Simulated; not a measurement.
Surface energy of the (110) surface of MnP-type NiSi in its 1x1 cell (cut with top plane Si, bottom plane Si), outermost plane spacing 0.48 Å in the ideal cut, worked from total energies, which count from the potentials' own zero.

These are PBE (plane waves to 420 eV, PAW) values and carry that method's errors.

Model: 32-atom slab, Ni16Si16, 10.9 Å thick at the start, 7x6x1 mesh, Fermi-Dirac 0.1 eV, dipole correction, all atoms relaxed; start symmetry kept, larger cells not searched; no spin (magnetic order not tried), no spin-orbit, no U.

| quantity | value |
|---|---|
| slab, Ni16Si16 | -103616.6706 eV |
| bulk cell, Ni4Si4, on the slab's in-plane mesh | -25906.1446 eV |
| area of one face | 34.676 Å² |

What surface energy follows, as the mean over the slab's two faces?

the slab holds N = 4 bulk cells, so E(slab) − N·E(bulk) = 7.908 eV. Divided by 2A = 69.35 Å² this is 114.0 meV/Å², and with 1 eV/Å² = 16.02 J/m², γ = 1.83 J/m².
